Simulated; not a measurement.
Y on the 1x1 (100) surface of rock-salt TiN (cut with top plane N + Ti), one in a 2x2 cell, energies for each (36.1 Å²). Energies are against an atom of hcp Y, without zero-point or thermal terms; each row is named by its start.

Host crystal: rock-salt TiN, a metal or without a clear band gap (PBE).

All values below come from PBE (plane waves to 420 eV, PAW).

Set-up: 33 atoms, 6.5 Å thick at the start under the adsorbate (thin: gaps and levels are the slab's own); mesh 5x5x1; 0.1 eV smearing; dipole correction on; 16 atoms held, the rest relaxed; each run with such symmetry as its start has; no spin, no spin-orbit, no U, no dispersion correction.

A negative adsorption energy means that the adsorbate is more stable on the surface than in its reference. Starts that drift may end in the same place. Heights count from the host atoms within 0.3 Å of the top one. "Bonded to" counts neighbours by a loose distance criterion: in the top Ti and hollow rows, four of the Ti atoms counted are too far from Y for a real bond.

```json
[
 {"starting site": "top N", "E_ads (eV)": "1.57", "height (Å)": "2.30", "nearest host atom (Å)": "N 2.17", "bonded to": "N + 4 Ti", "Δ work function (eV)": "-0.30", "lateral drift (Å)": "0.0"},
 {"starting site": "top Ti", "E_ads (eV)": "2.96", "height (Å)": "2.63", "nearest host atom (Å)": "Ti 2.77", "bonded to": "5 Ti", "Δ work function (eV)": "0.53", "lateral drift (Å)": "0.0"},
 {"starting site": "hollow N-N-Ti-Ti", "E_ads (eV)": "1.76", "height (Å)": "…", "nearest host atom (Å)": "N 2.42", "bonded to": "2 N + 6 Ti", "Δ work function (eV)": "0.06", "lateral drift (Å)": "0.0"},
 {"starting site": "bridge N-Ti (span 2.1 Å)", "E_ads (eV)": "1.57", "height (Å)": "2.30", "nearest host atom (Å)": "N 2.17", "bonded to": "N + 4 Ti", "Δ work function (eV)": "-0.29", "lateral drift (Å)": "1.0"}
]
```

Task: Some entries are withheld; supply them.

Result: 
- hollow N-N-Ti-Ti, height (Å): 2.09
